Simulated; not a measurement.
O on the 1x1 (111) surface of rock-salt TiN (cut with top plane Ti), one in a 1x1 cell, energies for each (7.8 Å²). Energies are against ½ O2(g), without zero-point or thermal terms; each row is named by its start.

Host crystal: rock-salt TiN, a metal or without a clear band gap (PBE).

All values below come from PBE (plane waves to 420 eV, PAW).

Task: Which site binds most strongly?
A. top Ti
B. hollow Ti-Ti-Ti over Ti at depth 2.3 Å
C. over N at depth 1.1 Å

Result: B, hollow Ti-Ti-Ti over Ti at depth 2.3 Å. Adsorption energies: hollow Ti-Ti-Ti over Ti at depth 2.3 Å -5.07 eV; over N at depth 1.1 Å -4.50 eV; top Ti -2.57 eV.
